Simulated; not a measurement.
A structure of (Bi,Sb) alloy cell BiSb (arsenic (A7) type start) off equilibrium:

```
CELL_PARAMETERS angstrom
      8.90223     5.13970     3.89161
     -8.90223     5.13970     3.89161
      0.00000   -10.27941     3.89161
ATOMIC_POSITIONS crystal
  Bi 0.23391 0.48391 0.98391
  Sb 0.23391 0.73391 0.73391
  Bi 0.23391 0.98391 0.48391
  Sb 0.48391 0.23391 0.98391
  Bi 0.23391 0.23391 0.23391
  Bi 0.48391 0.48391 0.73391
  Bi 0.48391 0.73391 0.48391
  Bi 0.73391 0.98391 0.98391
  Sb 0.48391 0.98391 0.23391
  Sb 0.73391 0.23391 0.73391
  Sb 0.73391 0.48391 0.48391
  Sb 0.98391 0.73391 0.98391
  Bi 0.73391 0.73391 0.23391
  Bi 0.98391 0.98391 0.73391
  Sb 0.98391 0.23391 0.48391
  Bi 0.98391 0.48391 0.23391
  Sb 0.76609 0.01609 0.51609
  Bi 0.76609 0.26609 0.26609
  Bi 0.76609 0.51609 0.01609
  Bi 0.01609 0.76609 0.51609
  Sb 0.76609 0.76609 0.76609
  Bi 0.01609 0.01609 0.26609
  Sb 0.01609 0.26609 0.01609
  Bi 0.26609 0.51609 0.51609
  Sb 0.01609 0.51609 0.76609
  Sb 0.26609 0.76609 0.26609
  Sb 0.26609 0.01609 0.01609
  Sb 0.51609 0.26609 0.51609
  Sb 0.26609 0.26609 0.76609
  Sb 0.51609 0.51609 0.26609
  Bi 0.51609 0.76609 0.01609
  Bi 0.51609 0.01609 0.76609
```

Level of theory: PBE+D3(BJ) (plane waves to 420 eV, PAW). Scalar-relativistic, without spin–orbit coupling. Its k-point mesh 4×4×4, Fermi–Dirac width 0.05 eV.

What forces act on the atoms (eV/Å, in the order given), and what is the pressure?


| atom | Fx | Fy | Fz |
|---|---|---|---|
| Bi1 | -0.022 | -0.070 | 0.012 |
| Sb2 | -0.052 | -0.351 | -0.096 |
| Bi3 | 0.214 | 0.192 | 0.423 |
| Sb4 | -0.306 | -0.186 | -0.271 |
| Bi5 | 0.077 | 0.373 | 0.225 |
| Bi6 | 0.298 | -0.077 | 0.149 |
| Bi7 | 0.070 | 0.368 | 0.231 |
| Bi8 | 0.282 | 0.237 | 0.349 |
| Sb9 | -0.268 | -0.199 | -0.216 |
| Sb10 | 0.050 | 0.352 | -0.190 |
| Sb11 | -0.250 | -0.218 | -0.209 |
| Sb12 | 0.069 | 0.346 | -0.212 |
| Bi13 | -0.059 | -0.356 | 0.352 |
| Bi14 | -0.280 | -0.156 | 0.311 |
| Sb15 | -0.013 | -0.371 | -0.015 |
| Bi16 | 0.273 | 0.234 | 0.335 |
| Sb17 | -0.319 | 0.173 | 0.282 |
| Bi18 | -0.074 | -0.383 | -0.233 |
| Bi19 | 0.076 | 0.300 | -0.432 |
| Bi20 | 0.269 | -0.241 | -0.355 |
| Sb21 | 0.314 | -0.119 | 0.079 |
| Bi22 | -0.212 | -0.125 | -0.348 |
| Sb23 | -0.045 | 0.042 | -0.110 |
| Bi24 | -0.279 | -0.245 | -0.358 |
| Sb25 | -0.265 | 0.148 | 0.124 |
| Sb26 | -0.054 | 0.351 | 0.078 |
| Sb27 | 0.312 | 0.109 | 0.197 |
| Sb28 | 0.320 | 0.188 | 0.265 |
| Sb29 | 0.206 | -0.133 | 0.058 |
| Sb30 | 0.321 | -0.142 | 0.089 |
| Bi31 | -0.363 | -0.141 | -0.359 |
| Bi32 | -0.288 | 0.101 | -0.157 |

Pressure: -0.89 GPa.
